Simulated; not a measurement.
**Response to strain in MgO**

Consider MgO in the wurtzite structure (space group P6_3mc, No. 186; a = 3.303 Å, c = 5.021 Å; a cell from a computed database, its experimental status unchecked). Axes: x lies along a and z along c of the hexagonal cell.

Strains are applied to the cell and any free atomic positions relax; under biaxial strain the out-of-plane vector relaxes too.

Level of theory: PBEsol/PAW, no SOC.

```tsv
variant	band gap	volume per atom	space group
base	3.36 eV	11.86 Å³	P6_3mc (No. 186)
biaxial strain +3.18 %, plane normal [001], relaxed out of plane	3.41 eV	10.71 Å³	P6_3/mmc (No. 194)
biaxial strain +4.05 %, plane normal [001], relaxed out of plane	3.36 eV	10.83 Å³	P6_3/mmc (No. 194)
isotropic strain −4.39 %	4.11 eV	10.36 Å³	P6_3mc (No. 186)
uniaxial strain ε_zz = +4.88 %	3.28 eV	12.44 Å³	P6_3mc (No. 186)
tensor shear ε_yz = +3.88 %	3.26 eV	11.84 Å³	Cm (No. 8)
```

Stability against distortions was not tested. Under biaxial strain +3.18 %, plane normal [001], relaxed out of plane and biaxial strain +4.05 %, plane normal [001], relaxed out of plane the cell ends below the base's energy: it has gone over to the hexagonal structure with flat MgO layers (P6_3/mmc). These two rows therefore show another phase, not strained wurtzite, and the base is at best metastable at this level. This is not the structure that MgO has at room temperature and ambient pressure.
